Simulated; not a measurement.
## OsSb2: pressure series

Consider OsSb2 (space group Pnnm, No. 58).

```xyz
6
Lattice="5.9546 0.0000 0.0000 0.0000 6.6881 0.0000 0.0000 0.0000 3.2045" Properties=species:S:1:pos:R:3 pbc="T T T"
Sb     1.8989     5.7359     1.6023
Sb     4.0556     0.9522     1.6023
Sb     4.8762     4.2962     0.0000
Sb     1.0784     2.3919     0.0000
Os     2.9773     3.3440     1.6023
Os     0.0000     0.0000     0.0000
```

Cell and atoms are relaxed at each pressure.

Method: plane-wave PAW DFT at the PBEsol level (unnamed code 420 eV), without spin-orbit coupling.

Notes on the quantities. enthalpy: H = E + PV relative to the base's energy.

```json
[
 {"case": "base", "electron mass": "0.43 mₑ along a, 2.5 mₑ along b, 0.66 mₑ along c (off the special points)", "shortest interatomic distance": "2.624 Å", "density": "11.29 g/cm³", "enthalpy": "–"},
 {"case": "pressure 0.3 GPa", "electron mass": "0.43 mₑ along a, 2.4 mₑ along b, 0.65 mₑ along c (off the special points)", "shortest interatomic distance": "2.622 Å", "density": "…", "enthalpy": "+0.04 eV/atom"},
 {"case": "pressure 0.7 GPa", "electron mass": "0.42 mₑ along a, 2.4 mₑ along b, 0.65 mₑ along c (off the special points)", "shortest interatomic distance": "2.620 Å", "density": "…", "enthalpy": "+0.09 eV/atom"},
 {"case": "pressure 1.5 GPa", "electron mass": "0.42 mₑ along a, 2.3 mₑ along b, 0.63 mₑ along c (off the special points)", "shortest interatomic distance": "…", "density": "11.41 g/cm³", "enthalpy": "+0.20 eV/atom"}
]
```

Problem. What belongs in the blanks?

Solution. 
- pressure 0.3 GPa, density: 11.31 g/cm³
- pressure 0.7 GPa, density: 11.34 g/cm³
- pressure 1.5 GPa, shortest interatomic distance: 2.615 Å

With Os and Sb present, leaving out spin-orbit coupling can change the band edges. The levels and masses belong to the bands next to the band gap. Load acts through the strain it causes; cell and atoms are relaxed under it. Masses are band curvatures over ±0.01 Å⁻¹ around the edge. Whether these cells are dynamically stable was not tested.
